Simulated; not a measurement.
The parent structure is SrTe in the rock salt structure (space group Fm-3m, No. 225; a = 6.607 Å). Axes: x, y, z lie along the cube axes.

Modification: uniaxial strain ε_xx = −0.58 %, all other strain components held at zero, atoms relaxed at fixed cell.

Levels (PAW): PBEsol (420 eV, no spin-orbit coupling); r2SCAN (500 eV, no SOC); HSE06 (420 eV, scalar-relativistic without spin-orbit coupling).

At the geometry relaxed with PBEsol, these levels gave the following band gaps, in shuffled order: (a) 2.35 eV, (b) 1.55 eV, (c) 2.03 eV.

Question: Match each gap to its level.

Answer: (a) HSE06; (b) PBEsol; (c) r2SCAN.

Single points use the geometry relaxed with PBEsol. HSE06 gaps are upper bounds (no full band path). Spin-orbit coupling, missing from the scalar runs, can matter with Te. Whether these cells are dynamically stable was not tested.
